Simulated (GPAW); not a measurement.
**Input and output of a self-consistent single point for a sheet of SnS2 (3 atoms in the cell) (GPAW)**

Method of the run: PBE, GPAW PAW datasets PBE (gpaw-data 1.0.1) (plane waves; GPAW).

This input was run:

```python
from ase import Atoms
from ase.units import GPa
from gpaw import GPAW, PW, FermiDirac

atoms = Atoms(['Sn', 'S', 'S'],
              cell=[[3.611423, 0.000000, 0.000000],
                    [-1.805712, 3.127584, 0.000000],
                    [0.000000, 0.000000, 16.936299]],
              positions=[[0.005213, 0.040874, 8.485662],
                         [0.014001, 2.079330, 9.934511],
                         [1.786497, 1.007379, 6.984276]],
              pbc=True)

calc = GPAW(mode=PW(600),
            xc='PBE',
            kpts=(9, 9, 1),
            occupations=FermiDirac(0.136),
            nbands=-7,
            convergence={'density': 1e-05},
            symmetry={'symmorphic': False, 'tolerance': 0.0005},
            maxiter=120)

atoms.calc = calc

energy = atoms.get_potential_energy()
print('Energy (eV):', round(energy, 6))
forces = atoms.get_forces()
print('Forces (eV/Ang):')
print(forces.round(5))
stress = atoms.get_stress()
print('Stress (GPa, Voigt):', (stress / GPa).round(4))
```

Output (repeated stretches shortened):

```
Input parameters:
  convergence: {density: 1e-05}
  kpts: [9 9 1]
  maxiter: 120
  mode: {ecut: 600.0,
         name: pw}
  nbands: -7
  occupations: {fixmagmom: False,
                name: fermi-dirac,
                width: 0.136}
  symmetry: {symmorphic: False,
             tolerance: 0.0005}
  xc: PBE

species:
  Sn:
    name: Tin
    Z: 50.0
    valence: 14
    core: 36
    charge: 0.0
    file: Sn.PBE.gz

    # Using partial waves for Sn as LCAO basis

  S:
    name: Sulfur
    Z: 16.0
    valence: 6
    core: 10
    charge: 0.0
    file: S.PBE.gz

    # Using partial waves for S as LCAO basis

Reference energy: -189725.933102  # eV

Spin-paired calculation

Convergence criteria:
 Maximum [total energy] change in last 3 cyles: 0.0005 eV / valence electron
 Maximum integral of absolute [dens]ity change: 1e-05 electrons / valence electron
 Maximum integral of absolute [eigenst]ate change: 4e-08 eV^2 / valence electron
 Maximum number of scf [iter]ations: 120

Symmetries present (total): 1
Symmetries with fractional translations: 0
81 k-points: 9 x 9 x 1 Monkhorst-Pack grid
41 k-points in the irreducible part of the Brillouin zone
       k-points in crystal coordinates                weights
   0:     0.00000000    0.00000000    0.00000000          1/81
   1:     0.00000000    0.11111111    0.00000000          2/81
   2:     0.00000000    0.22222222    0.00000000          2/81
   [... 7 lines left out ...]
          ...
  40:     0.44444444    0.44444444    0.00000000          2/81

Wave functions: Plane wave expansion
  Cutoff energy: 600.000 eV
  Number of coefficients (min, max): 6337, 6406
  Pulay-stress correction: 0.000000 eV/Ang^3 (de/decut=0.000000)

Occupation numbers: Fermi-Dirac:
  width: 0.1360  # eV

Eigensolver

Densities:
  Coarse grid: 21*21*96 grid
  Fine grid: 42*42*192 grid
  Total Charge: 0.000000

Density mixing:
  Method: separate
  Backend: pulay
  Linear mixing parameter: 0.05
  old densities: 5
  Damping of long wavelength oscillations: 50

Hamiltonian:
  XC and Coulomb potentials evaluated on a 42*42*192 grid
  External potential:
    NoExternalPotential

XC parameters: PBE with 2 nearest neighbor stencil

Number of atoms: 3
Number of atomic orbitals: 17
Number of bands in calculation: 20
Number of valence electrons: 26
Bands to converge: occupied

Density initialized from atomic densities
  17 bands from LCAO basis set
  3 bands from random numbers

Atomic positions and initial magnetic moments

Positions:
   0 Sn     0.005213    0.040874    8.485662    ( 0.0000,  0.0000,  0.0000)
   1 S      0.014001    2.079330    9.934511    ( 0.0000,  0.0000,  0.0000)
   2 S      1.786497    1.007379    6.984276    ( 0.0000,  0.0000,  0.0000)

Unit cell:
           periodic     x           y           z      points  spacing
  1. axis:    yes    3.611423    0.000000    0.000000    21     0.1489
  2. axis:    yes   -1.805712    3.127584    0.000000    21     0.1489
  3. axis:    yes    0.000000    0.000000   16.936299    96     0.1764

  Lengths:   3.611423   3.611423  16.936299
  Angles:   90.000000  90.000000 120.000007

Effective grid spacing dv^(1/3) = 0.1653

     iter     time        total  log10-change:
                         energy   eigst   dens
iter:   1 --:--:--   -13.765608
iter:   2 --:--:--   -13.707138   -0.96  -1.12
iter:   3 --:--:--   -13.396024   -1.55  -1.16
iter:   4 --:--:--   -13.383497   -1.85  -1.40
iter:   5 --:--:--   -13.374388   -2.17  -1.60
iter:   6 --:--:--   -13.373983c  -2.44  -1.86
iter:   7 --:--:--   -13.360640   -3.23  -1.93
iter:   8 --:--:--   -13.351353   -3.13  -2.14
iter:   9 --:--:--   -13.349263c  -3.64  -2.51
iter:  10 --:--:--   -13.349231c  -5.01  -3.01
iter:  11 --:--:--   -13.349220c  -4.91  -3.06
iter:  12 --:--:--   -13.349197c  -5.20  -3.18
iter:  13 --:--:--   -13.349194c  -6.00  -3.56
iter:  14 --:--:--   -13.349193c  -6.19  -3.66
iter:  15 --:--:--   -13.349184c  -6.24  -3.70
iter:  16 --:--:--   -13.349184c  -7.12  -3.97
iter:  17 --:--:--   -13.349183c  -7.17  -4.01
iter:  18 --:--:--   -13.349183c  -7.55c -4.15
iter:  19 --:--:--   -13.349183c  -8.15c -4.22
iter:  20 --:--:--   -13.349183c  -8.01c -4.25
iter:  21 --:--:--   -13.349184c  -7.42c -4.36
iter:  22 --:--:--   -13.349184c  -8.29c -4.48
iter:  23 --:--:--   -13.349183c  -8.53c -4.52
iter:  24 --:--:--   -13.349184c  -7.90c -4.57
iter:  25 --:--:--   -13.349184c  -8.63c -4.82
iter:  26 --:--:--   -13.349184c  -9.46c -4.97
iter:  27 --:--:--   -13.349184c  -9.14c -5.00c

Converged after 27 iterations.

Dipole moment: (-0.101509, -0.962010, 0.013454) |e|*Ang

Energy contributions relative to reference atoms: (reference = -189725.933102)

Kinetic:        +24.873486
Potential:      -22.535668
External:        +0.000000
XC:             -15.789758
Entropy (-ST):   -0.001180
Local:           +0.103346
SIC:             +0.000000
--------------------------
Free energy:    -13.349774
Extrapolated:   -13.349184

Showing only first 2 kpts
 Kpt  Band  Eigenvalues  Occupancy
  0    11     -2.79843    1.99877
  0    12     -2.69237    1.99733
  0    13     -0.06987    0.00001
  0    14      1.23154    0.00000

  1    11     -3.26864    1.99996
  1    12     -2.72326    1.99787
  1    13      0.35824    0.00000
  1    14      1.84676    0.00000

Fermi level: -1.79246

Gap: 1.631 eV
Transition (v -> c):
  (s=0, k=9, n=12, [0.11, 0.00, 0.00]) -> (s=0, k=32, n=13, [0.44, -0.44, 0.00])
Direct/indirect transitions are different
Direct gap: 1.953 eV
Transition at: (s=0, k=32, n=12, [0.44, -0.44, 0.00])
Energy (eV): -13.349184

Forces in eV/Ang:
  0 Sn   -0.06996   -0.41809   -0.51387
  1 S    -0.04772    0.17998    0.64711
  2 S     0.11768    0.23811   -0.13308

Stress tensor:
    -0.010724    -0.000196     0.001285
    -0.000196    -0.011124     0.000506
     0.001285     0.000506    -0.005811
Stress (GPa, Voigt): [-1.7182 -1.7823 -0.931   0.0811  0.2059 -0.0315]
```

The run converged in 27 iterations. GPAW prints stress with tension positive.

The starting cell was generated: these elements placed on a structure prototype, without a prior relaxation; it need not be a known phase or ordering of this composition. Its atoms were displaced at random. The log's line on a gap gives a spacing of levels on this mesh, which the program prints for metals too.

Cost on one core of a shared machine: roughly 2 min.
